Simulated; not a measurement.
Unnamed-code run on Si3N4 (P6_3/m, 14 atoms in the cell): self-consistent single point.

Method of the run: HSE06, PAW files made with PBE (plane waves; the unnamed code).

```
CELL_PARAMETERS angstrom
      7.78629     0.00000     0.00000
     -3.89314     6.74312     0.00000
      0.00000     0.00000     2.97463
ATOMIC_POSITIONS crystal
  Si 0.23108 0.82495 0.75000
  Si 0.76892 0.17505 0.25000
  Si 0.40613 0.23108 0.25000
  Si 0.59387 0.76892 0.75000
  Si 0.17505 0.40613 0.75000
  Si 0.82495 0.59387 0.25000
  N  0.33333 0.66667 0.75000
  N  0.66667 0.33333 0.25000
  N  0.96919 0.66985 0.75000
  N  0.03081 0.33015 0.25000
  N  0.29934 0.96919 0.25000
  N  0.70066 0.03081 0.75000
  N  0.33015 0.29934 0.75000
  N  0.66985 0.70066 0.25000
```

Reference input (self-consistent single point, DFT, HSE06, plane waves, PAW files made with PBE): basis.ecutwfc = 420 eV; kpoints.mp_grid.grid = 2 2 5; hamiltonian.xc = hse06; hamiltonian.pseudopotentials = {kind: paw} (the program's default PAW files); scf.occupations.method = fixed. This run's input differs from it in these lines:

Unnamed-code input:
```diff
@@ -24,3 +24,3 @@
 kpoints:
-  mp_grid: { grid: [2, 2, 5] }
+  mp_grid: { grid: [4, 4, 8] }
 hamiltonian:
```

Output, abridged:

```
   [... inner SCF lines left out ...]
SCF 1 stopped early in 6 iterations: F = -6901.589935 eV  dr2 = 1.36e-4
Functional: x = pbe(κ = 0.804, μ = 0.2195149727645171) + 0.25 (exact − pbe) at short range (hse, ω = 0.20786987370883472 Å⁻¹), c = pbe(β = 0.06672455060314922); HSE06 as pw.x's `hse` composes it (authors' and Libxc's form: `xc: wpbeh`)
Exchange kernel: α = 0.2500, screened, ω = 0.2079 Å⁻¹, Wigner–Seitz truncation, v(0) = 1046.8720 eV·Å³, q-mesh 4×4×8, nearest image of the exchange supercell L = 23.80 Å, pair-density grid 40×40×18, without the augmentation charges, whose exchange [...]
SCF 2 stopped early in 6 iterations: F = -6904.517828 eV  dr2 = 1.50e-6
hybrid outer 1: dexx = +2.535e-2 eV, tail = 3.01e-5 eV
Exchange kernel: α = 0.2500, screened, ω = 0.2079 Å⁻¹, Wigner–Seitz truncation, v(0) = 1046.8720 eV·Å³, q-mesh 4×4×8, nearest image of the exchange supercell L = 23.80 Å, pair-density grid 40×40×18, without the augmentation charges, whose exchange [...]
SCF 3 converged in 4 iterations: F = -6904.517615 eV  dr2 = 6.15e-10
hybrid outer 2: dexx = +3.407e-7 eV, tail = 6.83e-9 eV, Δε = 1.48e-3 eV (about 2.40e-5 eV left of the loop's levels), ΔF = 9.39e-4 eV/Å (tail 1.64e-4)
solve of the band table under the exchange operator …
the search or the solves at the SCF's close seem to have found levels that the self-consistency loop had missed (the run counts 1) …
hybrid SCF converged: 2 outer / 10 inner (+6 warm-up), last move |dexx| = 3.41e-7 eV, tail = 6.83e-9 eV
   [... lines left out ...]
Free energy (F): -6904.517615 eV
Fermi energy:    6.529071 eV
   [... lines left out ...]
  atom  14  N     -0.08764382     0.09103915     0.00000000
--- Stress (GPa, compression-positive) ---
      -16.397880       0.000003       0.000000
       -0.000003     -16.397880      -0.000000
        0.000000      -0.000000     -17.737915
  P = ⅓ Tr σ = -16.8446 GPa (-168.446 kbar)
  The stress holds the Pulay correction. Without it, at fixed plane waves, as pw.x and ABINIT print it: P = -17.0256 GPa
```

The run converged, with 16 iterations in all over 3 SCF loops. Against the reference run the free energy goes down by 1.5 meV/atom, the pressure hardly changes (-16.86 to -16.84 GPa), the largest force goes from 0.134 to 0.126 eV/Å and the gap on the mesh goes from 5.483 to 5.495 eV.

The starting cell comes from a database of computed structures (which also holds hypothetical and non-ambient phases and stackings), without a prior relaxation at this level. Its lattice was rescaled by a random factor within 2.5 % of one. With a pressure of about -17 GPa the cell is away from its equilibrium volume at this level. The unnamed code's pressure includes its estimate of the finite-basis (Pulay) stress.

Cost on one core of a shared machine: roughly 3 min.
